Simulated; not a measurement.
Cell and atoms of amorphous hafnium silicate (Hf₁₄O₃₅Si₄):

```
CELL_PARAMETERS angstrom
      8.89659     0.15309     0.23384
      0.15309     9.01569     0.20807
      0.23384     0.20807     8.83867
ATOMIC_POSITIONS crystal
  Hf 0.85791 0.50460 0.67962
  Hf 0.58051 0.36127 0.33586
  Hf 0.36562 0.12123 0.53506
  Hf 0.11836 0.98361 0.05025
  Hf 0.24509 0.80243 0.33928
  Hf 0.65110 0.20667 0.70494
  Hf 0.23337 0.30137 0.83955
  Hf 0.41333 0.89933 0.88342
  Hf 0.50747 0.69165 0.57677
  Hf 0.19288 0.63562 0.77491
  Hf 0.24848 0.39557 0.17916
  Hf 0.48907 0.50267 0.94665
  Hf 0.95595 0.62643 0.26624
  Hf 0.00026 0.11805 0.53121
  O  0.26259 0.07265 0.87685
  O  0.60107 0.17234 0.48603
  O  0.83848 0.86161 0.93087
  O  0.11531 0.22453 0.07099
  O  0.74610 0.30756 0.18813
  O  0.19064 0.98250 0.47159
  O  0.53028 0.74946 0.03447
  O  0.18861 0.82024 0.90732
  O  0.85494 0.28620 0.61763
  O  0.36181 0.26757 0.34716
  O  0.46447 0.93431 0.65293
  O  0.98350 0.72001 0.71596
  O  0.91960 0.56776 0.47331
  O  0.88618 0.11203 0.03617
  O  0.16426 0.21861 0.62347
  O  0.66906 0.41245 0.81448
  O  0.96921 0.16403 0.31969
  O  0.73864 0.65946 0.22449
  O  0.48647 0.78283 0.34969
  O  0.60217 0.50137 0.50308
  O  0.39790 0.30362 0.00400
  O  0.19173 0.59277 0.29007
  O  0.03572 0.84057 0.23273
  O  0.43002 0.25118 0.70256
  O  0.71065 0.71897 0.69598
  O  0.23737 0.52880 0.98427
  O  0.30777 0.93774 0.15233
  O  0.42740 0.68444 0.79978
  O  0.84351 0.99114 0.65560
  O  0.61804 0.05708 0.89622
  O  0.28039 0.69458 0.55613
  O  0.46898 0.49268 0.18401
  O  0.99581 0.43002 0.17484
  O  0.05237 0.44977 0.78116
  O  0.67083 0.94705 0.17772
  Si 0.92735 0.25775 0.16181
  Si 0.60260 0.77765 0.19630
  Si 0.84020 0.82953 0.74726
  Si 0.74646 0.00132 0.01530
```

Methods: PBE, scalar-relativistic without spin-orbit coupling; r2SCAN, scalar-relativistic without spin-orbit coupling; HSE06, scalar-relativistic without spin-orbit coupling. Neutral PBE cell, which sets geometry, pressure and energy: sampling: a 2×2×2 Γ-centred mesh; Fermi-Dirac width 0.02 eV; no spin polarisation. The usual formal charges leave 2 electrons over, so the level spacing at the Fermi energy parts defect or band states and needn't be the band gap. Exact exchange is cut at the faces of this 9 Å cell, which leaves hybrid gaps a finite-size error.

A CHGNet melt-quench gave the starting glass, which DFT then relaxed. O atoms were pushed apart under 1.9 Å during the dynamics, to hinder bonds among them. The hot cell started wider than the set density and was brought back towards it in steps. It is the lowest in DFT energy of 2 quenches. It is a model cell: composition and starting density were chosen by hand, and all elements were melted together. No dispersion term was used. Its density started from a set value of 7.44 and ended at 7.44 g/cm³. The quench (nominally 450 K/ps over its main leg) was far faster than any real one, so the model tends to hold more defects than a real film. Values belong to this one cell and scatter from quench to quench. The volume was held where the preparation left it and the shape relaxed.

Problem. Give the pressure, the energy against reference phases and the spacing of the highest filled and lowest empty levels.

Solution. 
| Item | Result |
|---|---|
| Pressure on a 2×2×2 Γ-centred mesh | 2.07 GPa |
| Largest force and stress component on that mesh (the relaxation ran on the zone centre alone) | 0.25 eV/Å and 2.1 GPa |
| Energy relative to monoclinic HfO2 + HfSiO4 (I4_1/amd) + silicon (lowest mix at this level among the phases computed, not always the ambient ones) | 0.220 eV/atom |
| Level spacing at the Fermi energy on a 2×2×2 Γ-centred mesh (PBE) | 0.69 eV |
| Level spacing at the Fermi energy at the zone centre (PBE) | 0.93 eV |
| Level spacing at the Fermi energy at the zone centre (r2SCAN) | 1.05 eV |
| Level spacing at the Fermi energy at the zone centre (HSE06) | 1.53 eV |

Problem. At PBE and the zone centre, how localised are the states just below and above the Fermi level (participation number: the atoms over which a state spreads)?

Solution. The highest filled state is spread over 10.7 atoms' worth, largest on Hf7, with weights by element (charge in smoothed Voronoi cells) Hf 0.58, O 0.42, Si 0.00. Its large Hf weight marks it as the level of the 2 surplus electrons, not the oxygen-like valence band edge, so the spacing above it isn't the band gap. The lowest empty state is spread over 31.6 atoms' worth, largest on Hf1, with weights by element (charge in smoothed Voronoi cells) O 0.52, Hf 0.45, Si 0.03.

Neighbours within Hf-Hf 3.34 Å, Hf-O 2.68 Å, Hf-Si 2.89 Å, O-O 1.58 Å, O-Si 2.12 Å, Si-Si 2.60 Å count as bonded. Two cations that share two anions don't count as bonded, nor two that share one unless they lie closer than Hf-Hf 3.25 Å, Hf-Si 2.81 Å, Si-Si 2.38 Å.

Added carriers, by PBE, scalar-relativistic without spin-orbit coupling on the zone centre alone. Charged cells keep the cell fixed and stand in a uniform background, with no image correction, at a width of 0.01 eV; where the count is odd the moment is locked at 1 μB, unless the neutral cell bore moments. Each starts from the undistorted neutral geometry alone. PBE's self-interaction favours spread-out carriers, so it can miss traps that a hybrid finds.

Problem. What happens at PBE when the cell takes an extra electron and the atoms relax?

Solution. Relaxation lowers the charged cell by 0.14 eV. The largest moves are O27 0.17 Å, O37 0.14 Å, O23 0.11 Å, Hf9 0.11 Å. The level that holds the added charge spreads over 20.0 atoms' worth, most on Hf5 (weight 0.13): a carrier spread over the cell. No bond crosses its cut-off with a change of over 0.15 Å (metal-metal contacts aside). Made neutral again at that geometry, the cell lies +0.28 eV from the neutral start (a closed shell was imposed there, with levels 0.52 eV apart, so this is an upper bound).

Problem. What happens at PBE when the cell takes a hole and the atoms relax?

Solution. Relaxation lowers the charged cell by 0.42 eV. The largest moves are O40 0.16 Å, Hf9 0.12 Å, O42 0.11 Å, Hf12 0.10 Å. The level that was emptied spreads over 21.7 atoms' worth, most on Hf7 (weight 0.13). The electron taken out is one of the 2 surplus ones, so this isn't a hole in the oxygen valence band. No bond crosses its cut-off with a change of over 0.15 Å (metal-metal contacts aside). Made neutral again at that geometry, the cell lies +0.27 eV from the neutral start (a closed shell was imposed there, with levels 0.41 eV apart, so this is an upper bound).

Problem. What happens at PBE when the cell takes two holes and the atoms relax?

Solution. Relaxation lowers the charged cell by 2.18 eV. The largest moves are O40 0.44 Å, O38 0.23 Å, O47 0.18 Å, O36 0.18 Å. The level that was emptied spreads over 35.6 atoms' worth, most on Hf7 (weight 0.08). The two electrons taken out are the surplus ones, which leaves the count that the formal charges ask for, so these aren't holes in the oxygen valence band. No bond crosses its cut-off with a change of over 0.15 Å (metal-metal contacts aside). Made neutral again at that geometry, the cell lies +0.75 eV from the neutral start (a closed shell was imposed there, with levels 0.35 eV apart, so this is an upper bound).

A PBE run started with 1 μB on atoms that lack a bond or may hold spare charge lost its moments; other starts weren't tried.
